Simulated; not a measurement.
A run: MoP with a change (uniaxial strain ε_yy = +1.15 %); PBEsol, PAW, 420 eV (spin-orbit coupling left out).

Input:

Input:
```yaml
crystal:
  lattice:
    - [3.207551178, 0, 0]
    - [-1.603775589, 2.8097657433, 0]
    - [0, 0, 3.1727088473]
  atoms:
    - { symbol: Mo, position: [0, 0, 0] }
    - { symbol: P, position: [0.6666666667, 0.3333333333, 0.5] }
basis: { ecutwfc: 420, ecutrho_ratio: 4, xc_grid: 2, fft_grid_basis: typed }
kpoints: { mp_grid: { grid: [21, 21, 18] } }
hamiltonian:
  xc: pbesol
  dispersion: none
  pseudopotentials: { kind: paw }
scf: { occupations: { method: fermi_dirac, width: 0.1 }, convergence: { dr2_threshold: 0.0000000002 } }
relax: { f_tol: 0.005, max_steps: 50 }
output: { forces: true, stress: true }
checkpoint: { write: state.ck, write_every: 1000 }
```

Output (explanatory and most iteration lines left out):

```
Relaxation: its limit of steps is 50 (relax.max_steps)
Pseudopotential: Mo, paw, valence charge 14
Pseudopotential: P, paw, valence charge 5
Crystal: 2 atoms, lattice volume = 28.594 Å³
Basis set: ecut = 420 eV, 559 PW (Γ), exchange–correlation on 48×48×48 points (8 copies of the dense FFT grid, shifted against one another)
Bands: 14, of which v1, the nominal top of the filled ones, is band 10 counted from 1 (9 counted from 0)
Symmetry: 4 space group operations
Space group: Amm2 (ITA 38), of the structure as read, at distance tolerance 3.1e-5 Å
k-points: 1210 of 7938 (time reversal used)
Functional: x = pbesol(κ = 0.804, μ = 0.12345679012345678), c = pbesol(β = 0.046)
SCF iter   1: F=—  HF=-5639.046308 eV  |F-HF|=—  |Δ(HF+E_count)|=         —  Δρ=7.46e-3  dr2=6.89e-3  ethr=1.77e-3  ⟨swp⟩=5.1  Hψ=99635  notcnv=0
SCF iter   2: F=—  HF=-5639.045974 eV  |F-HF|=—  |Δ(HF+E_count)|=   3.34e-4  Δρ=4.30e-3  dr2=2.47e-3  ethr=3.62e-5  ⟨swp⟩=1.1  Hψ=26758  notcnv=0
SCF 1 converged in 7 iterations: F = -5639.045948 eV  dr2 = 2.28e-11
relax step   1: F+E_penalty+E_count = -5639.04594837 eV  Δ(F+E_penalty+E_count) = +0.000e0 eV  max|allowed force component| = 8.441e-2 eV/Å  Δτ_max = 0.0000 Å  (7 SCF iters, accepted)
Crystal: 2 atoms, lattice volume = 28.594 Å³
SCF iter   1: F=—  HF=-5639.046206 eV  |F-HF|=—  |Δ(HF+E_count)|=         —  Δρ=3.71e-4  dr2=2.35e-5  ethr=1.10e-7  ⟨swp⟩=2.0  Hψ=69104  notcnv=0
SCF iter   2: F=—  HF=-5639.046199 eV  |F-HF|=—  |Δ(HF+E_count)|=   7.10e-6  Δρ=1.61e-4  dr2=2.84e-6  ethr=1.10e-7  ⟨swp⟩=2.5  Hψ=24213  notcnv=0
SCF 2 converged in 6 iterations: F = -5639.046198 eV  dr2 = 1.05e-12
relax step   2: F+E_penalty+E_count = -5639.04619837 eV  Δ(F+E_penalty+E_count) = -2.500e-4 eV  max|allowed force component| = 1.034e-2 eV/Å  Δτ_max = 0.0026 Å  (6 SCF iters, accepted)
Crystal: 2 atoms, lattice volume = 28.594 Å³
SCF iter   1: F=—  HF=-5639.046203 eV  |F-HF|=—  |Δ(HF+E_count)|=         —  Δρ=5.17e-5  dr2=4.55e-7  ethr=2.39e-8  ⟨swp⟩=2.7  Hψ=50267  notcnv=0
SCF iter   2: F=—  HF=-5639.046202 eV  |F-HF|=—  |Δ(HF+E_count)|=   6.09e-7  Δρ=2.24e-5  dr2=5.55e-8  ethr=2.40e-9  ⟨swp⟩=1.0  Hψ=26620  notcnv=0
SCF 3 converged in 8 iterations: F = -5639.046202 eV  dr2 = 3.62e-16
relax step   3: F+E_penalty+E_count = -5639.04620216 eV  Δ(F+E_penalty+E_count) = -3.792e-6 eV  max|allowed force component| = 3.022e-6 eV/Å  Δτ_max = 0.0004 Å  (8 SCF iters, accepted)
SCF converged after 8 iterations
Free energy (F): -5639.046202 eV
Internal energy: -5639.019903 eV  (E = F + TS)
E sigma→0 (E₀):  -5639.033053 eV
Entropy (-TS):   -0.026299 eV (-13.149 meV/atom)
Fermi energy:    17.225909 eV
--- Forces (eV/Å), atoms counted from 1 ---
  atom   1  Mo     0.00000000     0.00000304     0.00000000
  atom   2  P      0.00000000    -0.00000300     0.00000000
--- Stress (GPa, compression-positive) ---
       -1.449607       0.000000      -0.000000
        0.000000      -4.040901      -0.000000
       -0.000000      -0.000000      -1.867425
  P = ⅓ Tr σ = -2.4526 GPa (-24.526 kbar)
--- Relaxed structure (3 steps of the walk, 3 accepted, 0 SCFs on fresh bases) ---
  atoms:
    - { symbol: Mo, position: [-0.0005343611993257761, -0.0010687223986514964, 0.0] }
    - { symbol: P, position: [0.6672010278493257, 0.3344020556986515, 0.49999999999999994] }
```

Whether these cells are dynamically stable was not tested. The final runs are not spin-polarised. The cell was made from MoP (space group P-6m2, No. 187) by this change: uniaxial strain ε_yy = +1.15 %.
